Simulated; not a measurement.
Step 1 of the relaxation of O interstitial in epsilon TaN, charge 0: positions (Å) and forces (eV/Å). These are PBE, PAW (plane waves to 420 eV) values and carry that method's errors. 4×4×4 Γ-centred k-points, no spin polarisation. The relaxation began from host sites. No random moves were made, so the site's symmetry is held. Other starts of this defect can end lower.

```
73
Lattice="10.4545 0.0000 0.0000 -5.2273 9.0539 0.0000 0.0000 0.0000 8.7642" Properties=species:S:1:pos:R:3:forces:R:3 pbc="T T T"
Ta     0.0000     0.0000     0.0000    0.0276   -0.0478   -0.0524
Ta     0.0000     3.0180     1.4607    2.4923   -0.4642    0.0000
Ta     2.6136     1.5090     1.4607    0.0079    0.0729    0.0000
N     -1.0257     1.7765     0.0000    0.4960   -0.8591   -0.5334
N      2.0513     0.0000     0.0000    0.0108   -0.0062    0.0001
N      1.5880     2.7505     0.0000   -0.0252   -0.0593   -0.0047
Ta     0.0000     0.0000     2.9214    0.0276   -0.0478    0.0524
Ta     0.0000     3.0180     4.3821   -0.0587   -0.0678    0.0668
Ta     2.6136     1.5090     4.3821    0.0112    0.0318    0.0279
N     -1.0257     1.7765     2.9214    0.4960   -0.8591    0.5334
N      2.0513     0.0000     2.9214    0.0108   -0.0062   -0.0001
N      1.5880     2.7505     2.9214   -0.0252   -0.0593    0.0047
Ta     0.0000     0.0000     5.8428   -0.0226    0.0391    0.0000
Ta     0.0000     3.0180     7.3035   -0.0587   -0.0678   -0.0668
Ta     2.6136     1.5090     7.3035    0.0112    0.0318   -0.0279
N     -1.0257     1.7765     5.8428   -0.0353    0.0611    0.0000
N      2.0513     0.0000     5.8428   -0.0198   -0.0047    0.0000
N      1.5880     2.7505     5.8428    0.0442    0.0024    0.0000
Ta    -2.6136     4.5270     0.0000   -0.8906    1.5426   -1.7590
Ta    -2.6136     7.5449     1.4607   -0.0541   -0.0568    0.0000
Ta     0.0000     6.0359     1.4607    0.1134    0.0052    0.0000
N     -3.6393     6.3035     0.0000   -0.0840    0.1455   -0.0289
N     -0.5623     4.5270     0.0000    0.8260    0.8772   -0.7938
N     -1.0257     7.2774     0.0000   -0.0262   -0.0036   -0.0138
Ta    -2.6136     4.5270     2.9214   -0.8906    1.5426    1.7590
Ta    -2.6136     7.5449     4.3821   -0.0175   -0.0940   -0.0140
Ta     0.0000     6.0359     4.3821    0.0077   -0.0468   -0.0370
N     -3.6393     6.3035     2.9214   -0.0840    0.1455    0.0289
N     -0.5623     4.5270     2.9214    0.8260    0.8772    0.7938
N     -1.0257     7.2774     2.9214   -0.0262   -0.0036    0.0138
Ta    -2.6136     4.5270     5.8428   -0.0362    0.0627    0.0000
Ta    -2.6136     7.5449     7.3035   -0.0175   -0.0940    0.0140
Ta     0.0000     6.0359     7.3035    0.0077   -0.0468    0.0370
N     -3.6393     6.3035     5.8428   -0.0395    0.0684    0.0000
N     -0.5623     4.5270     5.8428   -0.0039   -0.0154    0.0000
N     -1.0257     7.2774     5.8428    0.0170    0.0204    0.0000
Ta     5.2273     0.0000     0.0000   -0.0097   -0.0181    0.0311
Ta     5.2273     3.0180     1.4607   -0.0612   -0.0956    0.0000
Ta     7.8409     1.5090     1.4607   -0.8442   -2.3905    0.0000
N      4.2016     1.7765     0.0000   -0.0182    0.0002    0.0189
N      7.2786     0.0000     0.0000    0.0640   -0.0078   -0.0047
N      6.8152     2.7505     0.0000   -1.1727   -0.2767   -0.7938
Ta     5.2273     0.0000     2.9214   -0.0097   -0.0181   -0.0311
Ta     5.2273     3.0180     4.3821    0.0367   -0.0300   -0.0370
Ta     7.8409     1.5090     4.3821    0.0881    0.0170    0.0668
N      4.2016     1.7765     2.9214   -0.0182    0.0002   -0.0189
N      7.2786     0.0000     2.9214    0.0640   -0.0078    0.0047
N      6.8152     2.7505     2.9214   -1.1727   -0.2767    0.7938
Ta     5.2273     0.0000     5.8428   -0.0255    0.0298    0.0000
Ta     5.2273     3.0180     7.3035    0.0367   -0.0300    0.0370
Ta     7.8409     1.5090     7.3035    0.0881    0.0170   -0.0668
N      4.2016     1.7765     5.8428    0.0101   -0.0386    0.0000
N      7.2786     0.0000     5.8428   -0.0241   -0.0371    0.0000
N      6.8152     2.7505     5.8428    0.0153   -0.0043    0.0000
Ta     2.6136     4.5270     0.0000    0.0205   -0.0007    0.0311
Ta     2.6136     7.5449     1.4607   -0.0671    0.0295    0.0000
Ta     5.2273     6.0359     1.4607    0.0763    0.0184    0.0000
N      1.5880     6.3035     0.0000    0.0089    0.0159    0.0189
N      4.6650     4.5270     0.0000    0.0162    0.0209   -0.0138
N      4.2016     7.2774     0.0000    0.0000   -0.0125    0.0001
Ta     2.6136     4.5270     2.9214    0.0205   -0.0007   -0.0311
Ta     2.6136     7.5449     4.3821   -0.0331    0.0061    0.0279
Ta     5.2273     6.0359     4.3821    0.0902   -0.0318   -0.0140
N      1.5880     6.3035     2.9214    0.0089    0.0159   -0.0189
N      4.6650     4.5270     2.9214    0.0162    0.0209    0.0138
N      4.2016     7.2774     2.9214    0.0000   -0.0125   -0.0001
Ta     2.6136     4.5270     5.8428   -0.0130    0.0370    0.0000
Ta     2.6136     7.5449     7.3035   -0.0331    0.0061   -0.0279
Ta     5.2273     6.0359     7.3035    0.0902   -0.0318    0.0140
N      1.5880     6.3035     5.8428    0.0284   -0.0280    0.0000
N      4.6650     4.5270     5.8428   -0.0262   -0.0045    0.0000
N      4.2016     7.2774     5.8428    0.0140    0.0148    0.0000
O     -1.9466     3.3717     1.4607   -0.2814    0.4874    0.0000
```

The cell's energy here lies 0.59 eV above the relaxed end, reached after 6 steps.
